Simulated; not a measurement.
Several settings converged on In (I4/mmm, 1 atom in the cell)

```xyz
1
Lattice="-1.6299 1.6299 2.4824 1.6299 -1.6299 2.4824 1.6299 1.6299 -2.4824" Properties=species:S:1:pos:R:3 pbc="T T T"
In     0.0000     0.0000     0.0000
```

Base method: PBE (plane waves, PAW).

Base settings: basis.ecutwfc = 420 eV; kpoints.mp_grid.grid = 14 14 14; hamiltonian.xc = pbe; hamiltonian.pseudopotentials = {kind: paw} (the program's default PAW files); scf.occupations.method = fermi_dirac; scf.occupations.width = 0.1 eV.

The count of work is k-points × plane waves × bands × iterations; it is no time. Core times come from one kind of shared machine, to one figure; runs under 30 s give none.

**The q mesh of the phonons**

In this ladder: kpoints.mp_grid.grid = 12 12 12; phonons.method = dfpt.

Only quantities that move along the ladder and can be compared are tabulated.

Thermal sums run over frequencies interpolated from this q mesh.

```tsv
phonons.qmesh	zero-point energy (meV/atom)	vibrational free energy at 300 K (meV/atom)	core time / last (rough)
2 2 2	12.52	-95.52	0.05
3 3 3	11.97	-98.80	0.1
4 4 4	12.17	-97.85	0.3
6 6 6	12.16	-97.46	1
```

Coarsest phonons.qmesh that holds the vibrational free energy at 300 K within 1 meV/atom of the last step, with all finer ones: 4 4 4, at about 0.3 of the last step's time; the step before is off by 1.3 meV/atom.

**The size of a vacancy's supercell**

On In (I4/mmm, 2 atoms in the cell), and larger cells.

Steps: 2 x 1 x 1 supercell, one In atom taken out, nothing relaxed; 2 x 2 x 1 supercell, one In atom taken out, nothing relaxed; and so on, with the mesh thinned in proportion.

Only quantities that move along the ladder and can be compared are tabulated.

| atoms | unrelaxed vacancy energy (eV) | count of work / last | core time / last (rough) |
|---|---|---|---|
| 2 | 0.432 | 0.15 | – |
| 4 | 0.465 | 0.25 | – |
| 8 | 0.404 | 0.20 | – |
| 12 | 0.361 | 1.4 | 2 |
| 18 | 0.319 | 1.3 | 1 |
| 27 | 0.294 | 1.0 | 1 |

Smallest size that holds the unrelaxed vacancy energy within 0.1 eV of the last step, with all finer ones: 12; the step before is off by 0.11 eV.

On the base run: the starting cell has typed, rounded lattice constants, without a prior relaxation at this level. Its lattice was rescaled by up to half a per cent.

Keys are those of the program.
